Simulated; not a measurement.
What strain tensor (xx, yy, zz, yz, xz, xy) = (+1.83, −0.18, −2.00, −0.38, −1.17, −0.32) % does to AgBr

The reference is AgBr in the rock salt structure (space group Fm-3m, No. 225; a = 5.7848 Å). Axes: x, y, z lie along the cube axes.

One thing is altered: strain tensor (xx, yy, zz, yz, xz, xy) = (+1.83, −0.18, −2.00, −0.38, −1.17, −0.32) %, atoms relaxed at fixed cell.

Level of theory: r2SCAN, spin-orbit coupling left out. k-mesh 10×10×10 (Γ-centred); smearing 0.05 eV (Fermi–Dirac).

* **Volume per atom**: 24.10 Å³ (base 24.20 Å³)
* **Space group**: P-1 (No. 2) (base Fm-3m (No. 225))
* **Shortest interatomic distance**: 2.835 Å (base 2.892 Å)
* **Energy relative to the base (free energy F)**: +2.2 meV/atom
* **Band gap**: 1.19 eV (base 1.29 eV)
* **Gap character**: indirect, R → Γ
* **Electron mass**: 0.23 mₑ along x, 0.22 mₑ along y, 0.21 mₑ along z (at Γ) (base 0.22 mₑ (at Γ))
* **Valley order (the lowest conduction-band minima on the path, energy above the VBM, named in the base's zone)**: Γ 1.19 eV; X along [001] 2.10 eV; X along [010] 2.12 eV; X along [100] 2.16 eV (base Γ 1.29 eV; X along ⟨100⟩ 2.24 eV)
* **Stress (xx, yy, zz, yz, xz, xy; compression positive)**: (-0.35, 0.27, 0.91, 0.06, 0.17, 0.04) GPa

Masses are band curvatures over ±0.01 Å⁻¹ around the edge. No phonon test of stability was made. k-point labels follow each cell's own Brillouin zone.
